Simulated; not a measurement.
The reference is ZnSe in the zinc blende structure (space group F-43m, No. 216; a = 5.7330 Å). Axes: x, y, z lie along the cube axes.

Calculations: PBE (PAW, without spin-orbit coupling).

A first run, uniaxial strain ε_zz = −1.25 %, gives secant values C11 ≈ 81 GPa and C12 ≈ 47 GPa from its stress. A second run applies isotropic strain +1.75 %.

Problem. What does linear elasticity predict for the bulk modulus −ΔP/(ΔV/V₀) in the second run, and what does the run give?

Solution. Linear elasticity: (C11 + 2 C12)/3 = 58 GPa. The run gives 49 GPa; any difference comes from nonlinear terms at these strains and numerical noise.

Stability against distortions was not tested.
